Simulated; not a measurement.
## What strain tensor (xx, yy, zz, yz, xz, xy) = (−1.01, −0.28, −0.67, +0.87, +1.56, +0.16) % does to SnO2

Consider SnO$_{2}$ in the rutile structure (space group P4_2/mnm, No. 136; a = 4.769 Å, c = 3.212 Å). Axes: x, y, z lie along a, b, c of the conventional cell.

One thing is altered: the symmetric strain tensor [-0.0101 0.0016 0.0156; 0.0016 -0.0028 0.0086; 0.0156 0.0086 -0.0067], atoms relaxed at fixed cell.

The values are results of PBEsol, without spin-orbit coupling, not measurements. Settings: 7×7×10 k-points, 0.05 eV Fermi–Dirac smearing.

The volume per atom shrinks by 0.24 Å³ (12.18 Å³ → 11.94 Å³) and the space group changes from P4_2/mnm (No. 136) to P-1 (No. 2). The shortest interatomic distance shrinks by 0.023 Å, from 2.066 Å to 2.043 Å and the energy increases by 7.5 meV/atom. The pressure (mean of the normal stresses, compression positive) goes from zero to 4.12 GPa and the band gap goes up by 0.21 eV (0.92 eV → 1.13 eV). The gap character stays direct at Γ and the electron mass goes from 0.17 mₑ along c, 0.19 mₑ across (at Γ) to 0.18 mₑ along k, 0.20 mₑ across (at Γ). The valence-band top at Γ (three highest levels, from the VBM) goes from 0.00, -0.77, -0.77 eV to 0.00, -0.77, -0.81 eV and the largest internal atomic displacement amounts to 0.027 Å. The stress (xx, yy, zz, yz, xz, xy; compression positive) comes out as (4.00, 3.60, 4.76, -1.60, -2.85, -0.61) GPa.

Final structure:

```
CELL_PARAMETERS angstrom
      4.72102     0.00763     0.07416
      0.00763     4.75584     0.04125
      0.04995     0.02778     3.19049
ATOMIC_POSITIONS crystal
  Sn 0.00000 0.00000 0.00000
  Sn 0.50000 0.50000 0.50000
  O  0.30342 0.30789 0.00684
  O  0.80357 0.19191 0.50215
  O  0.19643 0.80809 0.49785
  O  0.69658 0.69211 0.99316
```

Cost of the whole job for the changed cell (relaxation, final SCF and bands): about 2.3 core-minutes (a rough figure).

Masses are band curvatures over ±0.01 Å⁻¹ around the edge. Along k means along the line from Γ to the band edge. No phonon test of stability was made. Labels are those of the standard path for the cell's own space group.
